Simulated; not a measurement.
## Effect of Hf → Tl on HfO2

Base system: HfO₂ (space group Pca2_1, No. 29; a = 5.247 Å, b = 5.030 Å, c = 5.059 Å).

Now apply this change: Tl takes the place of Hf on all its sites, then cell and atoms are relaxed.

All numbers come from r2SCAN, spin-orbit coupling left out. Γ-centred 7×7×7 mesh, Fermi–Dirac width 0.05 eV, for the changed cell.

```yaml
density: 9.80 g/cm³ (base 10.47 g/cm³)
band_gap: zero (base 4.97 eV)
magnetic_state: ferromagnetic (base not spin-polarised)
largest_site_moment: 0.49 μB (base 0.00 μB)
```

Other magnetic orders, which the real material may have, were not ruled out. With Hf present, leaving out spin-orbit coupling can change the band edges. Whether these cells are dynamically stable was not tested. As relaxed here, TlO2 is a hypothetical phase, not in the database extracts checked. TlO2 (to Pa-3) changed shape or symmetry markedly on relaxing and may have left the parent's structure type. This is not the structure that HfO2 has at room temperature and ambient pressure.
